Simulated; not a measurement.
# Response to strain in GaCuSe2

The parent structure is GaCuSe$_{2}$ in the chalcopyrite structure (space group I-42d, No. 122).

```xyz
8
Lattice="-2.8359 2.8359 5.6313 2.8359 -2.8359 5.6313 2.8359 2.8359 -5.6313" Properties=species:S:1:pos:R:3 pbc="T T T"
Ga     0.0000     0.0000     5.6313
Ga     2.8359     0.0000     2.8157
Cu     0.0000     0.0000     0.0000
Cu     0.0000     2.8359     2.8157
Se     1.4532     1.4179     7.0391
Se     4.2538     1.3827    -1.4078
Se     1.3827     1.4179     1.4078
Se    -1.4179     1.4532     4.2235
```

Cartesian axes are those of the cell as printed.

Strains are applied to the cell and any free atomic positions relax.

Computed with PBE, no spin-orbit coupling.

Notes on the quantities. energy relative to the base: free energy F.

| change | largest internal atomic displacement | energy relative to the base | shortest interatomic distance |
|---|---|---|---|
| base | – | 0 meV/atom | 4.592 bohr |
| tensor shear ε_xz = +1.60 % | 0.025 Å | ? | 4.583 bohr |
| tensor shear ε_xz = +0.80 % | 0.013 Å | +0.7 meV/atom | 4.588 bohr |
| tensor shear ε_xz = +0.40 % | – | +0.2 meV/atom | 4.589 bohr |
| tensor shear ε_xz = +1.20 % | ? | ? | ? |

Problem. What belongs in the blanks?

Solution. 
- tensor shear ε_xz = +1.60 %, energy relative to the base: +2.8 meV/atom
- tensor shear ε_xz = +1.20 %, largest internal atomic displacement: 0.019 Å
- tensor shear ε_xz = +1.20 %, energy relative to the base: +1.6 meV/atom
- tensor shear ε_xz = +1.20 %, shortest interatomic distance: 4.586 bohr

No phonon test of stability was made. The final runs are not spin-polarised.
